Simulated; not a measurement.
The structure below was relaxed with PBE, no spin-orbit coupling.

```yaml
crystal:
  lattice:
    - [5.77037, -2.80890, 0.00000]
    - [5.77037, 2.80890, 0.00000]
    - [-0.63197, 0.00000, 6.77433]
  atoms:
    - { symbol: Sn, position: [0.80978, 0.80978, 0.06523] }
    - { symbol: Sn, position: [0.06592, 0.06592, 0.31311] }
    - { symbol: Cd, position: [0.30838, 0.30838, 0.55288] }
    - { symbol: Sn, position: [0.55362, 0.55362, 0.80645] }
    - { symbol: Sn, position: [0.93408, 0.93408, 0.68689] }
    - { symbol: Sn, position: [0.19022, 0.19022, 0.93477] }
    - { symbol: Sn, position: [0.44638, 0.44638, 0.19355] }
    - { symbol: Cd, position: [0.69162, 0.69162, 0.44712] }
```

### Question
Find the space group and the Wyckoff positions.

### Answer
Space group C2/m (No. 12); a = 11.5407 Å, b = 5.6178 Å, c = 6.8037 Å, α = γ = 90.00°, β = 95.33°

| atom | site | symmetry | x | y | z |
|---|---|---|---|---|---|
| Sn | 4i | m | 0.3098 | 0.5000 | 0.0652 |
| Sn | 4i | m | 0.0659 | 0.0000 | 0.3131 |
| Cd | 4i | m | 0.3084 | 0.0000 | 0.5529 |
| Sn | 4i | m | 0.4464 | 0.0000 | 0.1936 |

### Question
Describe the coordination.

### Answer
The crystal has 16 atoms in its conventional cell. Conventional cell: a = 11.541 Å, b = 5.618 Å, c = 6.804 Å, α = γ = 90.00°, β = 95.33°. Sn1 is surrounded by 1 Cd at 3.045 Å and 1 Sn at 3.061 Å and 6 Sn at 3.218–3.299 Å. Sn2 sees 5 Sn at 3.061–3.264 Å and 3 Cd at 3.105–3.253 Å. Cd has 6 Sn at 3.039–3.253 Å and 2 Cd at 3.169 Å. Sn3 sees 1 Sn at 3.012 Å and 5 Sn at 3.201–3.299 Å and 2 Cd at 3.039–3.175 Å. (Neighbours: up to the widest gap in distance over summed covalent radii, below 1.35, at either atom.)

These are small ordered cells, not random alloys; other orderings at the same x differ. Whether these cells are dynamically stable was not tested. The cell was made from Sn by this change: x(Cd) = 0.25, 8 atoms, C2/m.
